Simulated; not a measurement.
Start from MoSe2 in the 2H-MoS2 type structure (space group P6_3/mmc, No. 194; a = 3.277 Å, c = 12.732 Å; layered, stacked along the Cartesian z axis).

(Cell as relaxed with PBE-D3(BJ).)

Levels (PAW): PBE-D3(BJ) (420 eV, scalar-relativistic without spin-orbit coupling); r2SCAN+rVV10 (500 eV, no spin-orbit coupling).

Each level relaxes its own structure.

| base | PBE-D3(BJ) | r2SCAN+rVV10 |
|---|---|---|
| volume per atom | 19.74 Å³ | 20.65 Å³ |
| lattice parameter a | 6.193 bohr | 6.246 bohr |
| band gap | 0.74 eV | 0.98 eV |

It is then changed as follows: cell and atoms relaxed at a pressure of 22.5 GPa.

```json
[
 {"quantity": "band gap", "PBE-D3(BJ)": "zero", "r2SCAN+rVV10": "(withheld)"},
 {"quantity": "volume per atom", "PBE-D3(BJ)": "16.02 Å³", "r2SCAN+rVV10": "(withheld)"},
 {"quantity": "c/a ratio", "PBE-D3(BJ)": "3.738", "r2SCAN+rVV10": "(withheld)"}
]
```

Q: Predict the r2SCAN+rVV10 column.

A: 
- band gap, r2SCAN+rVV10: 0.20 eV
- volume per atom, r2SCAN+rVV10: 16.52 Å³
- c/a ratio, r2SCAN+rVV10: 3.732

They disagree on the band gap; PBE-D3(BJ)'s volume per atom lies 0.508 Å³ below r2SCAN+rVV10's (3.1 %); PBE-D3(BJ)'s c/a ratio lies 0.006 above r2SCAN+rVV10's. Neither level is exact; r2SCAN+rVV10 is the comparison here, not a measurement.

The mesh was chosen for an insulator and is coarse for the gapless case. Load acts through the strain it causes; cell and atoms are relaxed under it. Whether these cells are dynamically stable was not tested. Competing high-pressure phases were not computed. The final runs are not spin-polarised. The zero or small gap of MoSe2 under pressure 22.5 GPa can change with the level of theory.
